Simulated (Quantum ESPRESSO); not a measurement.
Output of a Quantum ESPRESSO run (abridged):

```
     G-vector sticks info
     --------------------
     sticks:   dense  smooth     PW     G-vecs:    dense   smooth      PW
     Sum        2347    1891    517                74573    53473    7979

     bravais-lattice index     =            4
     lattice parameter (alat)  =      11.6688  a.u.
     unit-cell volume          =    1117.8127 (a.u.)^3
     number of atoms/cell      =            8
     number of atomic types    =            2
     number of electrons       =       108.00
     number of Kohn-Sham states=           65
     kinetic-energy cutoff     =      50.0000  Ry
     charge density cutoff     =     250.0000  Ry
     scf convergence threshold =      1.0E-09
     mixing beta               =       0.7000
     number of iterations used =            8  plain     mixing
     Exchange-correlation= SLA  PW   PSX  PSC
                           (   1   4  10   8   0   0   0)

     crystal axes: (cart. coord. in units of alat)
               a(1) = (   1.000000   0.000000   0.000000 )
               a(2) = (  -0.500000   0.866025   0.000000 )
               a(3) = (   0.000000   0.000000   0.812390 )

     reciprocal axes: (cart. coord. in units 2 pi/alat)
               b(1) = (  1.000000  0.577350 -0.000000 )
               b(2) = (  0.000000  1.154701  0.000000 )
               b(3) = (  0.000000 -0.000000  1.230935 )

     ./cd_pbesol_v1.uspp.F.UPF
     Pseudo is Ultrasoft + core correction, Zval = 12.0
     Using radial grid of  889 points,  6 beta functions with:
     Q(r) pseudized with  6 coefficients,  rinner =    1.000   1.000   1.000
                                                       1.000   1.000

     ./ge_pbesol_v1.4.uspp.F.UPF
     Pseudo is Ultrasoft + core correction, Zval = 14.0
     Using radial grid of  873 points,  6 beta functions with:
     Q(r) pseudized with  8 coefficients,  rinner =    1.400   1.400   1.400
                                                       1.400   1.400

     atomic species   valence    mass     pseudopotential
     Cd               12.00   112.41400     Cd( 1.00)
     Ge               14.00    72.63000     Ge( 1.00)

     24 Sym. Ops., with inversion, found (12 have fractional translation)

   Cartesian axes

     site n.     atom                  positions (alat units)
         1        Cd     tau(   1) = (   0.5000000   0.2886751   0.2030976  )
         2        Cd     tau(   2) = (  -0.0000000   0.5773503   0.6092927  )
         3        Ge     tau(   3) = (   0.2450400   0.1414739   0.6092927  )
         4        Ge     tau(   4) = (   0.2549600   0.7245515   0.2030976  )
         5        Ge     tau(   5) = (   0.0000000   0.2829478   0.2030976  )
         6        Ge     tau(   6) = (   0.5000000   0.5830776   0.6092927  )
         7        Ge     tau(   7) = (   0.7549600   0.1414739   0.6092927  )
         8        Ge     tau(   8) = (  -0.2549600   0.7245515   0.2030976  )

     number of k points=    12  Gaussian smearing, width (Ry)=  0.0073
                       cart. coord. in units 2pi/alat
        k(    1) = (   0.0000000   0.0000000   0.0000000), wk =   0.0312500
        k(    2) = (   0.0000000   0.0000000   0.3077339), wk =   0.0625000
        k(    3) = (   0.0000000   0.0000000  -0.6154677), wk =   0.0312500
   [... 9 lines left out ...]

     Dense  grid:    74573 G-vectors     FFT dimensions: (  60,  60,  48)

     Smooth grid:    53473 G-vectors     FFT dimensions: (  54,  54,  48)

     Initial potential from superposition of free atoms

     starting charge     106.9951, renormalised to     108.0000

     negative rho (up, down):  3.831E-02 0.000E+00

     Self-consistent Calculation

     iteration #  1     ecut=    50.00 Ry     beta= 0.70
     Davidson diagonalization with overlap
     ethr =  1.00E-02,  avg # of iterations =  2.2

     Threshold (ethr) on eigenvalues was too large:
     Diagonalizing with lowered threshold

     Davidson diagonalization with overlap
     ethr =  3.03E-04,  avg # of iterations =  2.1

     negative rho (up, down):  3.938E-02 0.000E+00

     total energy              =   -1507.82906789 Ry
     estimated scf accuracy    <       0.31788536 Ry

     iteration #  2     ecut=    50.00 Ry     beta= 0.70
     Davidson diagonalization with overlap
     ethr =  2.94E-04,  avg # of iterations =  2.2

     negative rho (up, down):  3.900E-02 0.000E+00

     total energy              =   -1507.90079466 Ry
     estimated scf accuracy    <       0.19729503 Ry

     iteration #  3     ecut=    50.00 Ry     beta= 0.70
     Davidson diagonalization with overlap
     ethr =  1.83E-04,  avg # of iterations =  2.2

     negative rho (up, down):  3.932E-02 0.000E+00

     total energy              =   -1507.95305648 Ry
     estimated scf accuracy    <       0.01991408 Ry

   [... 4 blocks of this kind left out ...]

     iteration #  8     ecut=    50.00 Ry     beta= 0.70
     Davidson diagonalization with overlap
     ethr =  1.79E-10,  avg # of iterations =  3.8

     negative rho (up, down):  3.963E-02 0.000E+00

     total energy              =   -1507.95687612 Ry
     estimated scf accuracy    <       0.00000001 Ry

     iteration #  9     ecut=    50.00 Ry     beta= 0.70
     Davidson diagonalization with overlap
     ethr =  1.23E-11,  avg # of iterations =  5.1

     negative rho (up, down):  3.963E-02 0.000E+00

     End of self-consistent calculation

          k = 0.0000 0.0000 0.0000 (  6663 PWs)   bands (ev):

   -14.6002 -14.5959 -14.5959 -14.5870 -14.5770 -14.5749 -14.5737 -14.5737
   -14.5717 -14.5717 -14.5660 -14.5591 -14.5591 -14.5526 -14.5417 -14.5417
   -14.5415 -14.5415 -14.5380 -14.5296 -14.5296 -14.5243 -14.5243 -14.5182
   -14.5182 -14.5062 -14.5023 -14.5023 -14.5017 -14.5002  -1.8634   0.8685
     0.9639   0.9639   1.4941   1.4941   1.5292   1.5292   1.5391   1.6133
     1.6133   2.8193   2.8193   3.3263   3.8265   3.8265   4.9549   5.5370
     6.0987   7.8701   7.8701   9.3654   9.3654   9.4708   9.4708  10.2484
    11.6780  11.7574  12.3227  12.3227  12.4361  12.9955  14.0422  14.0422
    16.2921

          k = 0.0000 0.0000 0.3077 (  6693 PWs)   bands (ev):

   -14.5963 -14.5938 -14.5938 -14.5887 -14.5813 -14.5813 -14.5778 -14.5705
   -14.5705 -14.5664 -14.5649 -14.5627 -14.5627 -14.5559 -14.5410 -14.5410
   -14.5403 -14.5403 -14.5350 -14.5280 -14.5280 -14.5253 -14.5253 -14.5166
   -14.5166 -14.5150 -14.5032 -14.5008 -14.4983 -14.4983  -1.5067   0.6413
     1.0178   1.0178   1.3445   1.3445   1.5696   1.5696   1.5801   1.6458
     1.6458   2.1437   3.0497   3.0497   4.0739   4.0739   5.2448   5.6956
     6.4475   6.4475   7.8484   8.0377   8.0377   8.9854   9.2233  11.6983
    11.6983  12.7974  13.5167  13.5167  14.8044  14.8044  15.0502  15.3128
    15.3261

   [... 10 blocks of this kind left out ...]

     the Fermi energy is    10.2734 ev

!    total energy              =   -1507.95687613 Ry
     estimated scf accuracy    <          6.3E-10 Ry
     smearing contrib. (-TS)   =      -0.00201465 Ry
     internal energy E=F+TS    =   -1507.95486148 Ry

     The total energy is F=E-TS. E is the sum of the following terms:
     one-electron contribution =    -756.84094295 Ry
     hartree contribution      =     484.56805740 Ry
     xc contribution           =    -423.40787360 Ry
     ewald contribution        =    -812.27410233 Ry

     convergence has been achieved in   9 iterations

     negative rho (up, down):  3.963E-02 0.000E+00

     Forces acting on atoms (cartesian axes, Ry/au):

     atom    1 type  1   force =     0.00000000    0.00000000   -0.00000000
     atom    2 type  1   force =    -0.00000000    0.00000000   -0.00000000
     atom    3 type  2   force =    -0.00390550   -0.00225484   -0.00000000
     atom    4 type  2   force =     0.00390550    0.00225484   -0.00000000
     atom    5 type  2   force =    -0.00000000   -0.00450968    0.00000000
     atom    6 type  2   force =     0.00000000    0.00450968   -0.00000000
     atom    7 type  2   force =     0.00390550   -0.00225484   -0.00000000
     atom    8 type  2   force =    -0.00390550    0.00225484    0.00000000

     Total force =     0.011046     Total SCF correction =     0.000073

     negative rho (up, down):  3.963E-02 0.000E+00
          total   stress  (Ry/bohr**3)                   (kbar)     P=      -38.84
  -0.00024714   0.00000000   0.00000000          -36.36        0.00        0.00
   0.00000000  -0.00024714   0.00000000            0.00      -36.36        0.00
   0.00000000   0.00000000  -0.00029782            0.00        0.00      -43.81

   JOB DONE.
```

Write an input that gives this output.

Other spellings and defaults could give the same log, and not every line can be read from it. The input that was run (DFT, PBEsol, plane waves, GBRV 1.5 ultrasoft (PBESOL) pseudopotentials):

```fortran
&CONTROL
  calculation = 'scf',
  prefix = 'CdGe3',
  outdir = './tmp',
  pseudo_dir = './',
  tprnfor = .true.,
  tstress = .true.,
/
&SYSTEM
  ibrav = 4,
  celldm(1) = 11.6687561314,
  celldm(3) = 0.812390303672,
  nat = 8,
  ntyp = 2,
  ecutwfc = 50,
  ecutrho = 250,
  occupations = 'smearing',
  smearing = 'gauss',
  degauss = 0.0073499,
/
&ELECTRONS
  conv_thr = 1.0d-9,
  mixing_beta = 0.7,
/
ATOMIC_SPECIES
Cd   112.4140  cd_pbesol_v1.uspp.F.UPF
Ge    72.6300  ge_pbesol_v1.4.uspp.F.UPF
ATOMIC_POSITIONS {crystal}
Cd    0.6666666667    0.3333333333    0.2500000000
Cd    0.3333333333    0.6666666667    0.7500000000
Ge    0.3267200000    0.1633600000    0.7500000000
Ge    0.6732800000    0.8366400000    0.2500000000
Ge    0.1633600000    0.3267200000    0.2500000000
Ge    0.8366400000    0.6732800000    0.7500000000
Ge    0.8366400000    0.1633600000    0.7500000000
Ge    0.1633600000    0.8366400000    0.2500000000
K_POINTS {automatic}
4 4 4  0 0 0
```

The starting cell comes from a database of computed structures (which also holds hypothetical and non-ambient phases and stackings), without a prior relaxation at this level. With a pressure of about -4 GPa the cell is away from its equilibrium volume at this level.
